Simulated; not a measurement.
Base system: a 20-atom supercell of BaTiO₃ (space group P4mm, No. 99) at its relaxed geometry.

```
BaTiO3
1.0
    3.97275    -3.97275    -4.11229
   -3.97275     3.97275    -4.11229
    3.97275     3.97275     4.11229
Ti Ba O
4 4 12
Direct
  0.52386   0.52386   0.50000
  0.02386   0.02386   0.50000
  0.02386   0.52386   0.00000
  0.52386   0.02386   0.00000
  0.03290   0.03290   0.00000
  0.53290   0.53290   0.00000
  0.53290   0.03290   0.50000
  0.03290   0.53290   0.50000
  0.30237   0.30237   0.50000
  0.80237   0.80237   0.50000
  0.80237   0.30237   0.00000
  0.30237   0.80237   0.00000
  0.54393   0.29393   0.25000
  0.04393   0.79393   0.25000
  0.04393   0.29393   0.75000
  0.54393   0.79393   0.75000
  0.29393   0.54393   0.25000
  0.79393   0.04393   0.25000
  0.79393   0.54393   0.75000
  0.29393   0.04393   0.75000
```

All numbers come from r2SCAN (PAW, spin-orbit coupling left out), earlier PAW set.

For the base:

```
Quantity                Value
--------------------  -------
Gap of the supercell  2.23 eV
Pressure              0.0 GPa
```

One thing is altered: a neutral Re on a Ti site (arrangement B), atoms relaxed at fixed cell, starting from a slightly rattled geometry.

What does the calculation give for the gap of the supercell, pressure and total moment of the cell after the change?

The gap of the supercell decreases by 1.788 eV, from 2.23 eV to 0.45 eV; the pressure is still 0.0 GPa; the total moment of the cell comes out as 3.0 μB.

The magnetic state is the one reached from the starting moments; the real material's order can differ, and small cells can't hold many antiferromagnetic ones. In so small a cell the defect repeats every few ångströms: this is an ordered compound, not a dilute defect. With Re present, leaving out spin-orbit coupling can change the band edges. A gap here joins edges of opposite spin (a spin-flip gap). Spin-polarised in the final run: Re on a Ti site; the other runs are not. The defect cell is spin-polarised and ends with 3.0 μB.
